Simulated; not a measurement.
Take TaC in the rock salt structure (space group Fm-3m, No. 225; a = 4.462 Å) as the base. Axes: x, y, z lie along the cube axes.

All numbers come from DFT with r2SCAN, PAW potentials and a 500 eV plane-wave cutoff, without spin-orbit coupling.

Base values:

- Pressure: 0.0 GPa
- Shortest interatomic distance: 223.1 pm

One thing is altered: biaxial strain +2.94 %, plane normal [111], relaxed out of plane (Cartesian); in-plane vectors clamped, the third vector and the atoms free.

Problem. What happens to the energy relative to the base?

Solution. The energy rises by 36 meV/atom.

Problem. Predict the new pressure.

Solution. The pressure (mean of the normal stresses, compression positive) goes from zero to -11.5 GPa.

Problem. What does the calculation give for the shortest interatomic distance after the change?

Solution. The shortest interatomic distance grows by 2.9 pm (223.1 pm → 226.0 pm).

Without a gap, meshes like the base's 18×18×18 leave anisotropic stresses uncertain by several tenths of a GPa, and small strain energies with them. No phonon test of stability was made. All final runs are without spin polarisation. An odd electron count without spin: TaC.
